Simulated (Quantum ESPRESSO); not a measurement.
## A self-consistent single point of Be2C (Fm-3m, 3 atoms in the cell) with Quantum ESPRESSO

Method of the run: PBE, PSlibrary PAW (PBE) pseudopotentials (plane waves; Quantum ESPRESSO).

Input as run:

```fortran
&control
 calculation = 'scf'
 outdir = './tmp'
 pseudo_dir = './'
 tprnfor = .true.
 tstress = .true.
/
&system
 ibrav = 0
 nat = 3
 ntyp = 2
 ecutwfc = 45
 ecutrho = 360
 occupations = 'smearing'
 smearing = 'fd'
 degauss = 0.000734986
/
&electrons
 conv_thr = 1e-10
/
ATOMIC_SPECIES
Be     9.0122  Be.pbe-n-kjpaw_psl.1.0.0.UPF
C     12.0110  C.pbe-n-kjpaw_psl.1.0.0.UPF
CELL_PARAMETERS angstrom
   0.00000000     2.16225500     2.16225500
   2.16225500     0.00000000     2.16225500
   2.16225500     2.16225500     0.00000000
ATOMIC_POSITIONS crystal
Be    0.75000000    0.75000000    0.75000000
Be    0.25000000    0.25000000    0.25000000
C     0.00000000    0.00000000    0.00000000
K_POINTS automatic
9 9 9  1 1 1
```

Output, abridged:

```
     file Be.pbe-n-kjpaw_psl.1.0.0.UPF: wavefunction(s)  2S 2P renormalized
     file C.pbe-n-kjpaw_psl.1.0.0.UPF: wavefunction(s)  2S 2P renormalized
     Message from routine setup:
     using ibrav=0 with symmetry is DISCOURAGED, use correct ibrav instead
     G-vector sticks info
     --------------------
     sticks:   dense  smooth     PW     G-vecs:    dense   smooth      PW
     Sum         835     421    151                15665     5601    1139

     bravais-lattice index     =            0
     lattice parameter (alat)  =       5.7786  a.u.
     unit-cell volume          =     136.4418 (a.u.)^3
     number of atoms/cell      =            3
     number of atomic types    =            2
     number of electrons       =         8.00
     number of Kohn-Sham states=            8
     kinetic-energy cutoff     =      45.0000  Ry
     charge density cutoff     =     360.0000  Ry
     scf convergence threshold =      1.0E-10
     mixing beta               =       0.7000
     number of iterations used =            8  plain     mixing
     Exchange-correlation= SLA  PW   PBX  PBC
                           (   1   4   3   4   0   0   0)

     crystal axes: (cart. coord. in units of alat)
               a(1) = (   0.000000   0.707107   0.707107 )
               a(2) = (   0.707107   0.000000   0.707107 )
               a(3) = (   0.707107   0.707107   0.000000 )

     reciprocal axes: (cart. coord. in units 2 pi/alat)
               b(1) = ( -0.707107  0.707107  0.707107 )
               b(2) = (  0.707107 -0.707107  0.707107 )
               b(3) = (  0.707107  0.707107 -0.707107 )

     ./Be.pbe-n-kjpaw_psl.1.0.0.UPF
     Pseudo is Projector augmented-wave + core cor, Zval =  2.0
     Shape of augmentation charge: PSQ
     Using radial grid of 1041 points,  4 beta functions with:
     Q(r) pseudized with 0 coefficients

     ./C.pbe-n-kjpaw_psl.1.0.0.UPF
     Pseudo is Projector augmented-wave + core cor, Zval =  4.0
     Shape of augmentation charge: PSQ
     Using radial grid of 1073 points,  4 beta functions with:
     Q(r) pseudized with 0 coefficients

     atomic species   valence    mass     pseudopotential
     Be                2.00     9.01220     Be( 1.00)
     C                 4.00    12.01100     C ( 1.00)

     48 Sym. Ops., with inversion, found

   Cartesian axes

     site n.     atom                  positions (alat units)
         1        Be     tau(   1) = (   1.0606602   1.0606602   1.0606602  )
         2        Be     tau(   2) = (   0.3535534   0.3535534   0.3535534  )
         3        C      tau(   3) = (   0.0000000   0.0000000   0.0000000  )

     number of k points=    85  Fermi-Dirac smearing, width (Ry)=  0.0007
                       cart. coord. in units 2pi/alat
        k(    1) = (   0.0392837   0.0392837   0.0392837), wk =   0.0054870
        k(    2) = (   0.1178511   0.1178511  -0.0392837), wk =   0.0164609
        k(    3) = (   0.1964186   0.1964186  -0.1178511), wk =   0.0164609
   [... 82 lines left out ...]

     Dense  grid:    15665 G-vectors     FFT dimensions: (  36,  36,  36)

     Smooth grid:     5601 G-vectors     FFT dimensions: (  25,  25,  25)

     Initial potential from superposition of free atoms

     starting charge       7.9997, renormalised to       8.0000

     Self-consistent Calculation

     iteration #  1     ecut=    45.00 Ry     beta= 0.70
     Davidson diagonalization with overlap
     ethr =  1.00E-02,  avg # of iterations =  3.6

     total energy              =     -32.02947921 Ry
     estimated scf accuracy    <       0.24410311 Ry

     iteration #  2     ecut=    45.00 Ry     beta= 0.70
     Davidson diagonalization with overlap
     ethr =  3.05E-03,  avg # of iterations =  2.4

     total energy              =     -32.11869723 Ry
     estimated scf accuracy    <       0.07668795 Ry

     iteration #  3     ecut=    45.00 Ry     beta= 0.70
     Davidson diagonalization with overlap
     ethr =  9.59E-04,  avg # of iterations =  1.3

     total energy              =     -32.13051466 Ry
     estimated scf accuracy    <       0.00318796 Ry

   [... 21 blocks of this kind left out ...]

     iteration # 25     ecut=    45.00 Ry     beta= 0.70
     Davidson diagonalization with overlap
     ethr =  2.04E-11,  avg # of iterations =  3.6

     total energy              =     -32.13470001 Ry
     estimated scf accuracy    <          1.8E-10 Ry

     iteration # 26     ecut=    45.00 Ry     beta= 0.70
     Davidson diagonalization with overlap
     ethr =  2.30E-12,  avg # of iterations =  3.0

     End of self-consistent calculation

          k = 0.0393 0.0393 0.0393 (   700 PWs)   bands (ev):

    -5.4119   9.1294   9.5060   9.5060  13.8994  13.8994  14.0800  16.5170

          k = 0.1179 0.1179-0.0393 (   695 PWs)   bands (ev):

    -5.1503   7.5779   8.5306   9.3899  14.2408  14.8398  15.0719  17.0062

   [... 83 blocks of this kind left out ...]

     the Fermi energy is    10.5795 ev

!    total energy              =     -32.13470001 Ry
     estimated scf accuracy    <          5.5E-11 Ry
     smearing contrib. (-TS)   =       0.00000000 Ry
     internal energy E=F+TS    =     -32.13470001 Ry

     The total energy is F=E-TS. E is the sum of the following terms:
     one-electron contribution =       6.14934308 Ry
     hartree contribution      =       1.99201061 Ry
     xc contribution           =      -8.05974572 Ry
     ewald contribution        =     -17.67181085 Ry
     one-center paw contrib.   =     -14.54449714 Ry

     convergence has been achieved in  26 iterations

     Forces acting on atoms (cartesian axes, Ry/au):

     atom    1 type  1   force =     0.00000000    0.00000000    0.00000000
   [... zero for the other atoms too ...]

     Total force =     0.000000     Total SCF correction =     0.000000

          total   stress  (Ry/bohr**3)                   (kbar)     P=       -1.15
  -0.00000781   0.00000000   0.00000000           -1.15        0.00        0.00
   0.00000000  -0.00000781   0.00000000            0.00       -1.15        0.00
   0.00000000   0.00000000  -0.00000781            0.00        0.00       -1.15

   JOB DONE.
```

The run converged in 26 iterations.

The starting cell comes from a database of computed structures (which also holds hypothetical and non-ambient phases and stackings), without a prior relaxation at this level.
